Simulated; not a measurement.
The parent structure is MgSe in the rock salt structure (space group Fm-3m, No. 225; a = 5.4722 Å). Axes: x, y, z lie along the cube axes.

Method: Kohn–Sham DFT with the r2SCAN functional, run with PAW and 500 eV plane waves, no spin-orbit coupling.

A first run, uniaxial strain ε_zz = +0.85 %, gives secant values C11 ≈ 120 GPa and C12 ≈ 36 GPa from its stress. A second run applies biaxial strain +1.48 %, plane normal [001], relaxed out of plane.

**Question.** What does linear elasticity predict for −ε⊥/ε∥ in the second run, and what does the run give?

**Answer.** Linear elasticity: 2 C12/C11 = 0.60. The run gives 0.58; any difference comes from nonlinear terms at these strains and numerical noise.

Whether these cells are dynamically stable was not tested.
